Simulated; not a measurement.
Take CaO in the rock salt structure (space group Fm-3m, No. 225; a = 4.831 Å) as the base. Axes: x, y, z lie along the cube axes.

Perturbation: compressive biaxial strain of 2.50 % in the plane normal to [111], as in epitaxy on a mismatched substrate; the out-of-plane cell vector and the atoms relax.

Calculations: DFT with PBE, PAW potentials and a 420 eV plane-wave cutoff, without spin-orbit coupling.

**Question.** Give the band edges at the high-symmetry points of the new zone, measured from its valence-band maximum.

**Answer.** 
```csv
point,valence edge (eV),conduction edge (eV)
Γ,0.00,4.83
T,-1.15,7.01
H₂,-1.08,6.29
H₀,-1.08,6.29
L,-1.23,7.08
S₀,-0.94,5.26
S₂,-0.94,5.26
F,-0.36,3.59
```

The gap is 3.59 eV, indirect, Γ → F.

Whether these cells are dynamically stable was not tested. k-point labels follow each cell's own Brillouin zone.
